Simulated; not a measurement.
For LaF3 (P6₃/mmc, No. 194, 8 atoms in the cell; start mp-8354; a measured phase of this formula has another space group), LDA (plane waves, PAW) gives:

```
Item                              Value
------------------------------  -------
equilibrium lattice constant a  4.076 Å
lattice parameter c             7.208 Å
```

Q: What does PBEsol (PAW) give for the same quantities?

A: 
- lattice constant a: 4.129 Å (increases by 1.3 %)
- lattice parameter c: 7.287 Å (grows by 1.1 %)

Changes are worked out from the printed values.

Unless a cell is named, each level is at its own relaxed cell (LDA 12.97, PBEsol 13.45 Å³/atom).

Caveats: the relaxation could not lower the start's symmetry, so the cell can be a saddle point above a distorted one (LDA, PBEsol). The program's density-functional and Hartree–Fock values are scalar-relativistic unless marked +SOC, with PAW data made under PBE.

A start named mp-… is a Materials Project structure, which need not be a measured phase.

The program is an electronic-structure code.
